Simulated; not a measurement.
Al2O3: strain along the normal

Al2O3 (corundum, R-3c, 8.562 Å³/atom at rest, c along z) under an equal strain ε in the (0001) plane with the normal axis free, as in a coherent film. PBEsol in a plane-wave DFT program (PAW, default set), 420 eV, 8×8×8 Γ-centred mesh, Fermi-Dirac smearing 0.05 eV; ions are relaxed within the symmetry of each cell.

Here s stands for strain and y for normal strain.

```
strain (%)  normal strain (%)
----------  -----------------
-1.50                    0.76
-0.75                    0.38
0.00                     0.00
0.75                    -0.37
1.50                    -0.74
3.00                        ?
```

Fit y of the 5 rows that show it with a straight line. Means: s 0, y 0.006. About the means, the sum of products is -2.8125 and the sum of squares of s is 5.6250; the slope is their ratio. Least squares gives y = 0.006 - 0.5000·s. Residuals (row less fit): 0.004, -0.001, -0.006, -0.001, 0.004; standard error 0.005 (degrees of freedom: 3). The slope, -0.50 ± 0.00, is the elastic response of the normal axis, −2C13/C33.

**Question.** Estimate the missing y (s = 3.00); what did the run itself give?

**Answer.** y = 0.006 - 0.5000 × 3.00 = -1.494%. The calculation gives -1.46%, 0.034% above the prediction (1.5 % of the range of y in the table once this row is filled in). The row lies outside the fitted rows, so this is an extrapolation. The fitted rows leave the line by no more than about the rounding of y, so the slight curvature hardly shows among them.

One order more, fitted to all 9 runs of the series, follows each within 0.01, so the miss is the next term of a smooth law. Rows are the converged runs of the series near zero and its far end; series whose fitted rows scatter by over a few per cent of the range, as at a crossing or softening among them, aren't shown in this form. Most that stay on the fit to the last digits aren't either.
